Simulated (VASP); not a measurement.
**CaB6: stress against strain**

CaB6 (cab6, Pm-3m, 10.194 Å³/atom and stress up to 0.11 GPa in the relaxed cell, cube axes along x, y and z) under a strain ε along a cube axis (axis z), the other axes held. PBE in VASP (plane waves, PAW), 600 eV, 8×8×8 Γ-centred mesh, Gaussian smearing 0.05 eV; ions are relaxed, or left where forces stay under 0.02 eV/Å, within the symmetry of each cell. Stress is positive for a compressed cell.

Here s stands for strain and y for stress zz.

| strain (%) | stress zz (GPa) |
|---|---|
| -1.50 | 6.83 |
| -1.00 | 4.52 |
| -0.50 | 2.28 |
| 0.00 | 0.11 |
| 0.50 | -2.02 |
| 1.00 | -4.07 |
| 1.50 | -6.07 |
| 3.00 | ? |

Fit y of the 7 rows that show it with a straight line. Means: s 0, y 0.226. About the means, the sum of products is -30.090 and the sum of squares of s is 7.0000; the slope is their ratio. Least squares gives y = 0.226 - 4.2986·s. Residuals (row less fit): 0.156, -0.005, -0.095, -0.116, -0.097, 0.003, 0.152; standard error 0.126 (degrees of freedom: 5). The slope gives the elastic constant C11 = 430 ± 5 GPa (± standard error of the fit, which holds the terms cut off).

Task: Predict the withheld y at s = 3.00 from the fit, and compare with the calculation.

Result: y = 0.226 - 4.2986 × 3.0 = -12.670 GPa. The calculation gives -11.69 GPa, 0.980 GPa above the prediction (5.3 % of the range of y in the table). The row lies outside the fitted rows, so this is an extrapolation. From the scatter of the fitted rows alone, a prediction at this place has a standard error of 0.196 GPa, so the miss is 5.0 times that.

A polynomial of degree 2 through the 12 other runs of the series gives -11.69 there, so most of the miss is curvature that the fit leaves out. This level leaves no gap over 0.05 eV at strain -1.50, -1.00, -0.50, 0.50, 1.00, 1.50, 3.00 %. Rows are the converged runs of the series near zero and its far end, less any whose ions stayed unrelaxed beside relaxed ones; series whose fitted rows scatter by over a few per cent of the range, as at a crossing or softening among them, aren't shown in this form. Most that stay on the fit to the last digits aren't either.
